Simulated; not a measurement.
Base system: ZnSe in the zinc blende structure (space group F-43m, No. 216; a = 5.7330 Å). Axes: x, y, z lie along the cube axes.

(Cell as relaxed with PBE.)

Levels (PAW, earlier PAW set): PBE (420 eV, scalar-relativistic without spin-orbit coupling); PBEsol (420 eV, no spin-orbit coupling).

Each level relaxes its own structure.

```
base                      PBE    PBEsol
-------------------  --------  --------
volume per atom      23.55 Å³  22.35 Å³
lattice parameter a   5.733 Å   5.634 Å
band gap              1.15 eV   1.23 eV
```

One thing is altered: compressive biaxial strain of 1.98 % in the plane normal to [110], as in epitaxy on a mismatched substrate; the out-of-plane cell vector and the atoms relax.

| quantity | PBE | PBEsol |
|---|---|---|
| electron mass (principal values) | 0.092, 0.093, 0.097 mₑ (at Γ) | 0.093, 0.094, 0.099 mₑ (at Γ) |
| band gap | 1.16 eV | 1.22 eV |
| pressure (mean of the normal stresses, compression positive) | 14.9 kbar | 16.3 kbar |

PBE's band gap lies 0.068 eV below PBEsol's; PBE's pressure lies 1.4 kbar below PBEsol's. Neither level is exact; PBEsol is the comparison here, not a measurement.

Effective masses come from finite differences of ±0.01 Å⁻¹. Whether these cells are dynamically stable was not tested.
